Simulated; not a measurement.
## (ZnSe)4/(HgS)4 zinc blende (110) superlattice on HgS (HgS held in this type, which need not be the stable form)

A (110) superlattice of 4 layers of ZnSe and 4 of HgS (both in the zinc blende type), in-plane lattice that of HgS; the cell holds Zn4Se4Hg4S4 (HgS held in this type, which need not be the stable form).

Computed with PBE (plane waves to 420 eV, PAW). Spin–orbit coupling is left out; with elements this heavy it can move edges by tenths of an eV. Its k-point mesh 7×5×2, Fermi–Dirac width 0.01 eV.

- period = 16.29 Å
- in-plane lattice vector = 4.237 Å
- strain of bulk ZnSe held on this lattice, in plane and along the normal = +4.53 and +4.49 %, then -2.64 %
- PBE gap of the superlattice over the mesh and listed points off it = 0.06 eV

```xyz
16
Lattice="4.2375 0.0000 0.0000 0.0000 5.9900 0.0000 0.0000 0.0000 16.2910" Properties=species:S:1:pos:R:3 pbc="T T T"
Zn     0.0000    -0.0771    -0.0433
Se     2.1187     1.3326     0.0320
Zn     2.1187     2.9063     1.9774
Se     0.0000     4.3444     1.9204
Zn     0.0000    -0.0887     3.8892
Se     2.1187     1.3494     3.9462
Zn     2.1187     2.9178     5.9099
Se     0.0000     4.3276     5.8346
Hg     0.0000     0.0870     7.8926
S      2.1187     1.6206     7.8719
Hg     2.1187     3.1308     9.9905
S      0.0000     4.6254    10.0470
Hg     0.0000     0.1358    12.1670
S      2.1187     1.6304    12.1105
Hg     2.1187     3.0820    14.2650
S      0.0000     4.6155    14.2856
```
